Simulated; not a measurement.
# A constructed model of the (111)B surface of zinc-blende InP (in the relaxation 2 O–P, 1 P–P bonds formed; 2 In–P bonds broke), P-terminated, 2x2 O adatom at H3 (bottom of the slab: 3 H on 4 bottom sites)

All values below come from r2SCAN, at the PBE geometry and the start's symmetry (plane waves to 500 eV, PAW).

Model: 36-atom slab, 13.9 Å thick at the start with caps and adatoms (thin: gaps and levels are the slab's own), 3x3x1 mesh, Fermi-Dirac 0.025 eV, dipole correction, single point; on the structure that PBE left under its start's symmetry; spin-polarised, ending with about 1.0 μB a cell; orders that need a larger cell were not tried, no spin-orbit, no U. The program's check for a lower electronic state was not made. In PBE it is, or lies within 0.01 eV a 1x1 cell of, the lowest of the 2 structures of its composition computed so far; subsurface sites and larger cells were not tried.

```
Property                                                         Result
-----------------------------------------------  ----------------------
gap of the slab on its k-mesh                                   0.35 eV
highest filled level below the top vacuum level                 5.61 eV
magnetic moment of the cell                                     1.00 μB
cost                                             roughly 9 core-minutes
```
